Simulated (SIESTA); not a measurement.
Short convergence ladders for NiSi₂ (I4mm, 3 atoms in the cell)

```xyz
3
Lattice="0.0000 2.6969 2.6969 2.6969 0.0000 2.6969 2.6969 2.6969 0.0000" Properties=species:S:1:pos:R:3 pbc="T T T"
Si     1.3484     1.3484     1.3484
Si     4.0453     4.0453     4.0453
Ni     0.0000     0.0000     0.0500
```

Base method: SIESTA 5.4.2 with GGA PBE, numerical atomic orbitals DZP, PseudoDojo PBE standard norm-conserving potentials (rewritten from UPF to PSML).

Base settings: XC.functional = GGA; XC.authors = PBE; potentials = PseudoDojo PBE standard; PAO.BasisSize = DZP; PAO.EnergyShift = 0.01 Ry; MeshCutoff = 350 Ry; kgrid.MonkhorstPack = 5 5 5; OccupationFunction = MP; OccupationMPOrder = 0; ElectronicTemperature = 100 meV.

Core times come from one kind of shared machine, to one figure; runs under 30 s give none. The 0.2 at 4 4 4 in the first table is timing noise, not the cost of that mesh: the denser 5 5 5 ran in under 30 s.

**The k-point mesh**

Only quantities that move along the ladder and can be compared are tabulated.

```tsv
kgrid.MonkhorstPack	free energy less the last step's (meV/atom)	pressure (GPa)	largest difference of a force vector from the last step's (eV/Å)	core time / last (rough)
2 2 2	395.92	6.26	0.149	–
4 4 4	38.83	4.00	0.005	0.2
5 5 5	14.76	4.27	0.019	–
7 7 7	-5.58	3.36	0.005	–
9 9 9	0.56	4.09	0.003	0.2
11 11 11	-0.12	3.53	0.002	0.3
14 14 14	-0.24	3.70	0.002	0.6
15 15 15	-0.60	3.54	0.003	0.6
19 19 19	0.00	3.53	0.000	1
```

Coarsest kgrid.MonkhorstPack that holds the pressure within 0.1 GPa of the last step, with all finer ones: 15 15 15; the step before is off by 0.17 GPa.

Coarsest kgrid.MonkhorstPack that holds the forces within 0.01 eV/Å of the last step, with all finer ones: 7 7 7; the step before is off by 0.019 eV/Å.

Coarsest kgrid.MonkhorstPack that holds the free energy within 2 meV/atom of the last step, with all finer ones: 9 9 9, at about 0.2 of the last step's time; the step before is off by 5.6 meV/atom.

**The k-point mesh at a smearing width of 0.05 eV**

In this ladder: ElectronicTemperature = 50 meV.

The second cell is the first with its lattice scaled by 0.98.

Only quantities that move along the ladder and can be compared are tabulated.

| kgrid.MonkhorstPack | free energy less the last step's (meV/atom) | energy of the compressed cell less the first (meV/atom) | pressure (GPa) | largest difference of a force vector from the last step's (eV/Å) | core time / last (rough) |
|---|---|---|---|---|---|
| 4 4 4 | 40.75 | 43.35 | 3.79 | 0.009 | – |
| 5 5 5 | 15.20 | 45.84 | 4.28 | 0.022 | – |
| 6 6 6 | 1.39 | 45.96 | 4.46 | 0.005 | – |
| 8 8 8 | 1.70 | 38.38 | 3.05 | 0.010 | 0.1 |
| 12 12 12 | 0.47 | 40.67 | 3.41 | 0.002 | 0.3 |
| 14 14 14 | -0.17 | 42.14 | 3.70 | 0.001 | 0.3 |
| 21 21 21 | 0.00 | 41.75 | 3.59 | 0.000 | 1 |

Coarsest kgrid.MonkhorstPack that holds the pressure within 0.1 GPa: not settled: the last two steps still differ by 0.12 GPa, over half the tolerance, so the ladder does not show it.

Coarsest kgrid.MonkhorstPack that holds the forces within 0.005 eV/Å of the last step, with all finer ones: 12 12 12, at about 0.3 of the last step's time; the step before is off by 0.010 eV/Å.

Coarsest kgrid.MonkhorstPack that holds the energy of the compressed cell less the first within 1 meV/atom of the last step, with all finer ones: 14 14 14, at about 0.3 of the last step's time; the step before is off by 1.1 meV/atom.

Two neighbours can agree and both be off: 5 5 5 and 6 6 6 differ by 0.12 meV/atom in the energy of the compressed cell less the first, yet lie about 4.2 meV/atom from the last step.

**The width of Gaussian smearing**

In this ladder: kgrid.MonkhorstPack = 8 8 8.

Narrow widths need finer meshes than wide ones, so the last steps can hold mesh noise.

Only quantities that move along the ladder and can be compared are tabulated; pressure and forces are left out, as mesh noise rules them at narrow widths.

```tsv
ElectronicTemperature	free energy less the last step's (meV/atom)
1000 meV	-71.27
500 meV	-18.76
300 meV	-6.98
200 meV	-2.96
100 meV	0.00
```

Widest ElectronicTemperature that holds the free energy within 5 meV/atom: not settled: the last two steps still differ by 3.0 meV/atom, over half the tolerance, so the ladder does not show it.

On the base run: the starting cell has typed, rounded lattice constants, without a prior relaxation at this level. Its lattice was rescaled by up to half a per cent. One atom was moved a little off its site on purpose. Spin polarisation is off. Values carry the incompleteness of an atom-centred basis. In the base run, with a pressure of about 4 GPa the cell is away from its equilibrium volume at this level.

Left out of this page: 1 run of the series outside the window shown, repeating another row's setting, or not comparable.
